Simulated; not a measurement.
These are PBE (plane waves to 420 eV, PAW) values and carry that method's errors.

Planar average of the electrostatic potential across the slab, in eV from the highest filled level, for the (113) surface of silicon, from a spin-polarised start, 1 pair of surface atoms bonded, Cl on both atoms of one pair (paired Si at depth 0.0 Å) alone (bottom of the slab: built like the top, H on every dangling bond, free):

(z (Å), V (eV)): (3.81, 4.49); (4.11, 4.49); (4.40, 4.49); (4.69, 4.49); (4.99, 4.49); (5.28, 4.49); (5.57, 4.49); (5.87, 4.49); (6.16, 4.49); (6.45, 4.48); (6.75, 4.47); (7.04, 4.43); (7.33, 4.35); (7.63, 4.13); (7.92, 3.55); (8.21, 2.30); (8.51, 1.47); (8.80, 0.75); (9.09, -1.87); (9.39, -5.23); (9.68, -6.86); (9.97, -5.96); (10.27, -3.90); (10.56, -3.45); (10.85, -5.03); (11.15, -6.61); (11.44, -6.27); (11.73, -4.29); (12.03, -2.89); (12.32, -3.54); (12.61, -5.64); (12.91, -6.68); (13.20, -5.61); (13.49, -3.54); (13.79, -2.89); (14.08, -4.33); (14.37, -6.27); (14.67, -6.50); (14.96, -4.77); (15.25, -3.01); (15.55, -3.21); (15.84, -5.17); (16.13, -6.66); (16.43, -6.05); (16.72, -3.96); (17.01, -2.82); (17.31, -3.78); (17.60, -5.90); (17.89, -6.67); (18.19, -5.34); (18.48, -3.31); (18.77, -2.96); (19.07, -4.58); (19.36, -6.35); (19.65, -6.27); (19.95, -4.40); (20.24, -2.85); (20.53, -3.31); (20.83, -5.32); (21.12, -6.64); (21.41, -5.96); (21.71, -4.15); (22.00, -3.66); (22.29, -5.06); (22.59, -6.59); (22.88, -6.04); (23.17, -3.26); (23.47, 0.01); (23.76, 1.97); (24.05, 1.71); (24.35, 0.66); (24.64, 0.31); (24.93, 1.12); (25.23, 2.87); (25.52, 4.43); (25.81, 5.01); (26.11, 5.21); (26.40, 5.29); (26.69, 5.31); (26.99, 5.32); (27.28, 5.33); (27.57, 5.33); (27.87, 5.33); (28.16, 5.33); (28.45, 5.33); (28.75, 5.33); (29.04, 5.33)

Slab: 42 atoms, 16.9 Å thick at the start with caps and adatoms; k 4x5x1, smearing 0.025 eV, dipole-corrected; 4 atoms held, the rest relaxed; no symmetry held; spin-polarised from one start with parallel moments (other orders not tried), ending with about 2.0 μB a cell; orders that need a larger cell were not tried, no spin-orbit, no U. It is one candidate, not shown to be the stable structure of the face.

Task: The surface cell has an area of 49.62 Å². What dipole along the normal does the step between the two vacuum levels imply?

Result: the top vacuum level lies 0.84 eV above the bottom one; p = −ε₀ A ΔV (ε₀ = 0.005526 e/(V·Å)) gives -0.23 e·Å a cell.
